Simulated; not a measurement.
System: AuI (P4₂/ncm, No. 138). Method: PBE-D3(BJ) (PAW).

Question: Give the computed interlayer binding energy, layer repeat distance and gap between the layers.

Answer: 
interlayer binding energy: 20.7 meV/Å²
layer repeat distance: 6.900 Å
gap between the layers: 2.567 Å

Spin–orbit coupling is not included; it can shift volumes and moduli of such heavy elements.

Computed values are for the static lattice.
